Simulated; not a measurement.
# A computed series for LaN: response to strain

Take LaN in the rock salt structure (space group Fm-3m, No. 225; a = 5.250 Å; a model cell; relaxed with 0.1 eV smearing) as the base. Axes: x, y, z lie along the cube axes.

Strains are applied to the cell and any free atomic positions relax; under biaxial strain the out-of-plane vector relaxes too.

Level of theory: PBEsol, no SOC.

Candidates:
(a) uniaxial strain ε_yy = −2.93 %
(b) isotropic strain −2.84 %
(c) biaxial strain −2.55 %, plane normal [001], relaxed out of plane

Notes on the quantities. energy relative to the base: free energy F.

Problem. Order them by energy relative to the base, highest first.

Solution. (b) isotropic strain −2.84 % (+57 meV/atom), (c) biaxial strain −2.55 %, plane normal [001], relaxed out of plane (+20 meV/atom), (a) uniaxial strain ε_yy = −2.93 % (+11 meV/atom)

No phonon test of stability was made. The base started in P3_121 and relaxed to Fm-3m at this level. The final runs are not spin-polarised.
